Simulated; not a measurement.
Consider Nb in the bcc (W type) structure (space group Im-3m, No. 229; a = 3.311 Å; relaxed with 0.1 eV smearing). Axes: x, y, z lie along the cube axes.

Method: PBE, PAW, 420 eV (spin-orbit coupling left out).

Modification: a pure shear with ε_xy = ε_yx = 0.0200; the atoms relax in the strained cell.

Problem. Predict the stress tensor and what it implies for the stiffness.

Solution. Stress of the strained cell less that of the base (GPa, compression positive):
```
    0.0    -0.6     0.0
   -0.6     0.0     0.0
    0.0     0.0     0.2
```

Then −Δσ/γ with γ = 2ε = 0.0400 gives secant stiffness values (nonlinear terms included at this strain): C66 ≈ 15 GPa.

Stability against distortions was not tested. All final runs are without spin polarisation.
